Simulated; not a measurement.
**Input and output of a self-consistent single point for Bi2Te3 (R3m, 5 atoms in the cell) (unnamed code)**

Level of theory: PBE (plane waves, PAW; the unnamed code).

The input file:

Unnamed-code input:
```yaml
# Bi2Te3
crystal:
  lattice:
    - [10.292890, -2.200950, 0.000000]
    - [10.292890, 2.200950, 0.000000]
    - [9.822256, 0.000000, 3.782994]
  atoms:
    - { symbol: Bi, position: [0.401632, 0.401632, 0.401632] }
    - { symbol: Bi, position: [0.600000, 0.600000, 0.600000] }
    - { symbol: Te, position: [0.000000, 0.000000, 0.000000] }
    - { symbol: Te, position: [0.210000, 0.210000, 0.210000] }
    - { symbol: Te, position: [0.790000, 0.790000, 0.790000] }
basis:
  ecutwfc: 30.9 Ry
kpoints:
  mp_grid: { grid: [5, 5, 5] }
hamiltonian:
  xc: pbe
  pseudopotentials: { kind: paw }
scf:
  occupations: { method: fermi_dirac, width: 0.0007 Ry }
output:
  forces: true
  eigenvalues: true
  stress: true
```

Log, with long lists cut:

```
WARN dft: RAYON_NUM_THREADS=1 ignored (pool sized by the plan → 1); use --threads N
basis.fft_grid_basis auto: the FFT boxes are laid along the combinations [[1, 0, -1], [0, 1, -1], [0, 0, 1]] of the cell's own vectors, 4.402, 4.402 and 10.526 …
Pseudopotentials: kind: paw
Pseudopotential: Bi, paw, valence charge 15
Pseudopotential: Te, paw, valence charge 16
Crystal: 5 atoms, lattice volume = 171.401 Å³
Basis set: ecut = 420.4159175005146 eV, 3359 PW (Γ), FFT grids on a1−a3, a2−a3, a3, exchange–correlation on 60×60×144 points (8 copies of the dense FFT grid, shifted against one another)
Bands: 47, of which v1, the nominal top of the filled ones, is band 39 counted from 1 (38 counted from 0)
Symmetry: 6 space group operations
Space group: R3m (ITA 160), of the structure as read, at distance tolerance 5.6e-5 Å
k-points: 19 of 125 (time reversal used)
Initial density: superposition of atomic densities (neutral atoms: chi_scale 0, normalization atom), corrected by the library's trained network
Initial wavefunctions: pseudopotential atomic-orbital guess
Eigensolver: davidson
Functional: x = pbe(κ = 0.804, μ = 0.2195149727645171), c = pbe(β = 0.06672455060314922)
SCF iter   1: F=—  HF=-45734.124917 eV  |F-HF|=—  |Δ(HF+E_count)|=         —  Δρ=1.14e-3  dr2=3.80e-3  ethr=1.77e-3  ⟨swp⟩=8.7  Hψ=3843  notcnv=0
all-band conjugate gradients solve this SCF's bands
preconditioner: auto → Resta (q_TF=auto, 2.393 Å⁻¹)
SCF iter   2: F=—  HF=-45734.121267 eV  |F-HF|=—  |Δ(HF+E_count)|=   3.65e-3  Δρ=5.76e-4  dr2=6.42e-4  ethr=4.88e-6  ⟨swp⟩=3.0  Hψ=2039  notcnv=0  defer=35
SCF iter   3: F=—  HF=-45734.121425 eV  |F-HF|=—  |Δ(HF+E_count)|=   1.58e-4  Δρ=2.28e-4  dr2=9.23e-5  ethr=8.23e-7  ⟨swp⟩=2.0  Hψ=1431  notcnv=0  defer=35
SCF iter   4: F=—  HF=-45734.121509 eV  |F-HF|=—  |Δ(HF+E_count)|=   8.36e-5  Δρ=7.74e-5  dr2=1.18e-5  ethr=1.18e-7  ⟨swp⟩=2.0  Hψ=1124  notcnv=0  defer=35
SCF iter   5: F=—  HF=-45734.121517 eV  |F-HF|=—  |Δ(HF+E_count)|=   8.31e-6  Δρ=2.69e-5  dr2=6.99e-6  ethr=1.52e-8  ⟨swp⟩=2.0  Hψ=1296  notcnv=0  defer=35
SCF iter   6: F=—  HF=-45734.121517 eV  |F-HF|=—  |Δ(HF+E_count)|=   2.04e-7  Δρ=1.08e-5  dr2=3.08e-7  ethr=8.97e-9  ⟨swp⟩=1.8  Hψ=951  notcnv=0  defer=35
SCF iter   7: F=-45734.121517 eV  HF=-45734.121517 eV  |F-HF|=4.16e-8  |Δ(HF+E_count)|=   3.02e-7  Δρ=3.45e-6  dr2=7.25e-8  ethr=1.28e-10  ⟨swp⟩=11.0  Hψ=4145  notcnv=0
SCF 1 converged in 7 iterations: F = -45734.121517 eV  dr2 = 7.25e-8
SCF converged after 7 iterations
Free energy (F): -45734.121517 eV
Harris-Foulkes:  -45734.121517 eV  (|F-HF|=4.16e-8)
Internal energy: -45734.121517 eV  (E = F + TS)
E sigma→0 (E₀):  -45734.121517 eV
Fermi energy:    9.264469 eV
--- Per-component energies (eV) ---
  E_band       = -1003.720247
  E_kinetic    = 1143.847992
  E_local      = -6922.710994  (includes V_loc(G=0)·N_el)
  E_nonlocal   = 191.566702
  E_hartree    = 3448.283240
  E_xc         = -676.235675
  E_vxc        = -601.555782  (∫ρ·V_xc dr)
  E_paw        = -35312.458430  (= ΣΔE_a)
  E_vpaw       = -1711.428863  (= ΣTr[D̂ρ^β])
  E_aug_tail   = -0.001431  (compensation charges beyond the density's cutoff)
  E_ewald      = -7606.412921
  E_smearing   = -0.000000  (= −TS)
  E_closure    = 0.000000  (closes the sum)
  Σ components = -45734.121517   (vs F -45734.121517, Δ=0.00e0)
--- Forces (eV/Å), atoms counted from 1 ---
  atom   1  Bi    -0.37885065     0.00000000    -0.04713196
  atom   2  Bi     0.10852142     0.00000000     0.01350091
  atom   3  Te     0.05982039    -0.00000000     0.00744212
  atom   4  Te     0.00947857     0.00000000     0.00117921
  atom   5  Te     0.20103691    -0.00000000     0.02501055
  max |Σ_I F_I| component: 6.65e-6 eV/Å
--- Stress (GPa, compression-positive) ---
        1.455836      -0.000000      -0.018309
       -0.000000       1.603008       0.000000
       -0.018309       0.000000       1.600730
  P = ⅓ Tr σ = 1.5532 GPa (15.532 kbar)
  The stress holds the Pulay correction. Without it, at fixed plane waves, as pw.x and ABINIT print it: P = 1.5256 GPa
--- Band table (eV; the first three rows and the last of 19) ---
  k-point 0: bands = ["-27.6369", "-27.6369", "-27.6299", "-27.6299", "-27.6267", "-27.5243", "-27.5243", "-27.5232", "-27.5202", "-27.5202", "-27.3232", "-27.3143", "-27.3143", "-27.2786", "-27.2786", "-14.1068", "-14.1068", "-14.0956", "-14.0926", [...]
  k-point 1: bands = ["-27.6369", "-27.6365", "-27.6300", "-27.6299", "-27.6265", "-27.5244", "-27.5243", "-27.5230", "-27.5202", "-27.5199", "-27.3230", "-27.3144", "-27.3143", "-27.2786", "-27.2782", "-14.1097", "-14.1032", "-14.0950", "-14.0926", [...]
  k-point 2: bands = ["-27.6368", "-27.6359", "-27.6302", "-27.6299", "-27.6262", "-27.5246", "-27.5242", "-27.5227", "-27.5201", "-27.5193", "-27.3227", "-27.3146", "-27.3144", "-27.2786", "-27.2776", "-14.1153", "-14.0998", "-14.0979", "-14.0892", [...]
  k-point 18: bands = ["-27.6369", "-27.6365", "-27.6300", "-27.6299", "-27.6265", "-27.5244", "-27.5243", "-27.5230", "-27.5202", "-27.5199", "-27.3230", "-27.3144", "-27.3143", "-27.2786", "-27.2782", "-14.1097", "-14.1032", "-14.0950", [...]
```

The run converged in 7 iterations.

The starting cell has typed, rounded lattice constants, without a prior relaxation at this level. Its lattice was rescaled by up to half a per cent. One atom was moved a little off its site on purpose. Spin-orbit coupling is off. The unnamed code's pressure includes its estimate of the finite-basis (Pulay) stress.
